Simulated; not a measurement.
Structures of equal composition on the (113) surface of diamond: 1 pair of surface atoms bonded, H on both atoms of one pair (paired C at depth 0.0 Å) alone; 1 pair of surface atoms bonded, H on all but both atoms of one pair (paired C at depth 0.0 Å). The slabs share one bottom face, and each structure is named by its start. These are constructed structures in small cells; real faces may alloy, dewet or reconstruct in larger ones, and not all known structures of the face are among them. Slabs of about 12 Å with all that they carry, Fermi-Dirac smearing of 0.025 eV. Bottom of the slabs: built like the top, H on every dangling bond, free. Relaxed from the named starts with such symmetry as they have, on meshes of like density; energies extrapolated to zero smearing; no spin-orbit coupling, no U. Spin-polarised runs, if any, are marked in brackets, and their order is one that fits the cell; the others ran without spin. Where a second, spin-polarised start was run, the lower counts.

These are PBE (plane waves to 420 eV, PAW) values and carry that method's errors.

### Question
Rank these by energy per 1x1 cell (lowest first), as PBE gives it.

### Answer
1 pair of surface atoms bonded, H on all but both atoms of one pair (paired C at depth 0.0 Å) (0.000 eV [spin start, no net moment], gap 1.45 eV on the mesh), 1 pair of surface atoms bonded, H on both atoms of one pair (paired C at depth 0.0 Å) alone (0.242 eV [spin, 2.0 μB per 2x1 cell], gap 0.40 eV on the mesh)
